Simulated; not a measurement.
Results of HSE06 (PAW) for CdSnN2 (Pna2₁, No. 33, 16 atoms in the cell; start mp-1245418).

Numerical settings: plane-wave cutoff 460 eV, 4×4×6 k mesh (along the axes of the cell as run), Fermi–Dirac smearing 0.05 eV, scalar-relativistic PAW data made under PBE.

Cell (relaxed with PBEsol):

```cif
data_Cd4N8Sn4
_chemical_formula_sum 'Cd4 Sn4 N8'
_space_group_name_H-M_alt 'Pna21'
_space_group_IT_number 33
_space_group_name_Hall 'P 2c -2n'
_cell_length_a 6.05171
_cell_length_b 7.13484
_cell_length_c 5.72428
_cell_angle_alpha 90.000
_cell_angle_beta 90.000
_cell_angle_gamma 90.000
loop_
_atom_site_label
_atom_site_type_symbol
_atom_site_symmetry_multiplicity
_atom_site_Wyckoff_symbol
_atom_site_fract_x
_atom_site_fract_y
_atom_site_fract_z
_atom_site_occupancy
Cd1 Cd 4 a 0.41682 0.12420 0.49774 1
Sn1 Sn 4 a 0.07771 0.12580 0.99955 1
N1 N 4 a 0.06686 0.11085 0.36060 1
N2 N 4 a 0.09641 0.63932 0.39212 1
```

Q: Predict the band gap.

A: 
* **band gap**: 0.81 eV (on the SCF k mesh)

Note: PBE has no gap here, and a hybrid on a coarse mesh can open a false one; cell and atoms aren't relaxed at this level (largest force component 0.25 eV/Å).

Spin–orbit coupling is not included.

The computed numbers hold no vibrational or temperature effects.

The result took roughly 24 core-minutes.

A start named mp-… is a Materials Project structure, which need not be a measured phase.

The program is a quantum-chemistry and plane-wave code.
